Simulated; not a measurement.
# How a calculation on NiSi₂ (P1, 3 atoms in the cell) responds to its settings

```yaml
crystal:
  lattice:
    - [0.00000, 2.70500, 2.70500]
    - [2.70500, 0.00000, 2.70500]
    - [2.70500, 2.70500, 0.00000]
  atoms:
    - { symbol: Si, position: [0.25159, 0.27129, 0.23782] }
    - { symbol: Si, position: [0.74035, 0.74185, 0.75848] }
    - { symbol: Ni, position: [0.00806, 0.98686, 0.00369] }
```

Base run A: the program with PBE, PAW files, self-consistent single point.

Its settings: kpoints.mp_grid.grid = 8 8 8; hamiltonian.xc = pbe; hamiltonian.pseudopotentials = {kind: paw} (an earlier, softer set of the program's PAW files); scf.occupations.method = gaussian; scf.occupations.width = 0.0147 Ry. The mixing settings are left unset, and the program then used MSR1.

The starting cell has typed, rounded lattice constants, without a prior relaxation at this level. Its atoms were displaced at random from the sites of space group no. 225. Spin polarisation is off. In the base run, with a pressure of about 4 GPa the cell is away from its equilibrium volume at this level. The program's pressure includes its estimate of the finite-basis (Pulay) stress.

ΔF is the free energy per atom less that of run A. 

Run A gave: pressure (GPa) 3.73; largest force (eV/Å) 0.963; iterations 9.

Runs:
- B: scf.mixing.algorithm, scf.mixing.ndim = anderson, default
- C: scf.mixing.algorithm, scf.mixing.ndim = anderson, 1
- D: scf.mixing.algorithm, scf.mixing.ndim = broyden, default
- E: scf.mixing.algorithm, scf.mixing.ndim = broyden, 12
- F: scf.mixing.algorithm, scf.mixing.ndim = msr1, default
- G: scf.mixing.algorithm, scf.mixing.ndim = msr1, 1

### Question
Which runs reach the base run's state, and which is quickest in iterations?

### Answer
Runs B, C, D, E, F, G gave the same state as A (within 1 meV/atom). The fewest iterations to that state were 9 (A); the most were 45.

```tsv
run	ΔF (meV/atom)	pressure (GPa)	largest force (eV/Å)	iterations
A	0.00	3.73	0.963	9
B	0.00	3.73	0.963	12
C	0.00	3.73	0.963	45
D	0.00	3.73	0.963	13
E	0.00	3.73	0.963	13
F	0.00	3.73	0.963	10
G	0.00	3.73	0.963	45
```

Keys are those of the program.
